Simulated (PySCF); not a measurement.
PySCF 2.14.0, HF/def2-svp: CC[Si@@H](O)[SiH2][SiH2]Cl, 18 atoms. The geometry is a generated start, not checked to be a minimum at this level.

| Quantity | Result |
|---|---|
| task | energy and gradient |
| basis | def2-svp |
| mol.max_memory | 7000 MB |
| mf.init_guess | minao (default) |
| mf.DIIS | CDIIS (default) |
| mf.diis_space | 8 (default) |
| mf.conv_tol | 1e-09 (default) |
| basis functions (reference run) | 169 |

```xyz
18

C      2.9501    -0.9333    -0.3201
C      1.8978     0.1029     0.0552
Si     0.1182    -0.4346    -0.2001
O     -0.2489    -1.7931     0.6848
Si    -1.2554     1.3363     0.3758
Si    -3.3505     0.7707    -0.3359
Cl    -4.1813    -0.6798     0.8488
H      2.8423    -1.8467     0.2750
H      3.9535    -0.5327    -0.1421
H      2.8804    -1.2087    -1.3782
H      2.0795     1.0106    -0.5319
H      2.0366     0.3745     1.1082
H     -0.0846    -0.7461    -1.6350
H     -0.0608    -1.7794     1.6380
H     -1.1900     1.5693     1.8490
H     -0.7705     2.5745    -0.3015
H     -3.3553     0.2713    -1.7364
H     -4.2613     1.9444    -0.2537
```
Charge 0, spin multiplicity 1.

The reference run uses exact four-centre integrals. Single runs; times are not shown.

Settings tried, all else as in the reference:
- density fitting, auxbasis = autoaux
- density fitting of J alone, exact K
- density fitting, auxbasis = def2-universal-jfit
- density fitting

Problem. Sort the settings: which keep to the reference within 1.0 meV/atom in energy, 10 meV/Å in forces (largest component), and which don't?

Solution. Within it: density fitting; density fitting of J alone, exact K; density fitting, auxbasis = autoaux. Outside: density fitting, auxbasis = def2-universal-jfit.

| setting | energy against the reference | difference in forces (largest component) |
|---|---|---|
| density fitting | +0.18 meV/atom | 0.99 meV/Å |
| density fitting of J alone, exact K | −0.33 meV/atom | 1.5 meV/Å |
| density fitting, auxbasis = autoaux | +0.36 meV/atom | 4.7 meV/Å |
| density fitting, auxbasis = def2-universal-jfit | +11000 meV/atom | 4500 meV/Å |

Total energies are compared; such shifts often cancel in part in energy differences. def2-universal-jfit is made for Coulomb alone and misses functions that exchange needs. Also tried and not ranked: density fitting, auxbasis = def2-universal-jkfit (same energy as a listed run); COSX exchange (sgx_fit, pjs) with fitted J, mf.with_df.grids_level_i = 1, mf.with_df.grids_level_f = 1 (gradient came out as NaN); COSX exchange (sgx_fit, pjs) with fitted J, mf.with_df.grids_level_i = 1, mf.with_df.grids_level_f = 2 (default) (gradient came out as NaN); COSX exchange (sgx_fit, pjs) with fitted J, mf.with_df.grids_level_i = 1, mf.with_df.grids_level_f = 3 (gradient came out as NaN); COSX exchange (sgx_fit, pjs) with fitted J, mf.with_df.grids_level_i = 1, mf.with_df.grids_level_f = 4 (gradient came out as NaN). The tolerance is a choice made for this comparison.
